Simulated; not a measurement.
rock salt PbSe, (001) cell, strained to PbS (held in plane at the lattice of PbS): strain -3.34 and -3.34 % in plane, +0.74 % along the normal after relaxing.

```yaml
crystal:
  lattice:
    - [4.24939, 0.00000, 0.00000]
    - [0.00000, 4.24939, 0.00000]
    - [0.00000, 0.00000, 6.26333]
  atoms:
    - { symbol: Pb, position: [0.00000, 0.00000, 0.00000] }
    - { symbol: Se, position: [0.50000, 0.50000, 0.00000] }
    - { symbol: Pb, position: [0.50000, 0.50000, 0.50000] }
    - { symbol: Se, position: [0.00000, 0.00000, 0.50000] }
```

Values marked by level come from PBE (plane waves to 420 eV, PAW); r2SCAN (plane waves to 500 eV, PAW); PBE with spin-orbit coupling (plane waves to 420 eV, PAW); HSE06 (plane waves to 420 eV, PAW); HSE06 with spin-orbit coupling (plane waves to 420 eV, PAW). Geometries and values that name no level are of the first. Values not marked SOC have no spin–orbit coupling. Its k-point mesh 7×7×5, Fermi–Dirac width 0.01 eV. HSE06 ran on meshes of its own (5×5×3, 4×4×3); its edges and gaps are taken over the mesh and over extra points off it, mostly where PBE has its edges.

All levels ran on one geometry.

| level | mesh | gap (eV) | valence edge over the mean potential (eV) | conduction edge (eV) |
|---|---|---|---|---|
| PBE | 7×7×5 | 0.19 | 3.48 | 3.68 |
| r2SCAN | 7×7×5 | 0.47 | 3.35 | 3.82 |
| HSE06 | 5×5×3 | 0.57 | 3.23 | 3.80 |
| PBE+SOC | 7×7×5 | 0.28 | 3.20 | 3.48 |
| HSE06+SOC | 4×4×3 | under 0.05 | – | – |
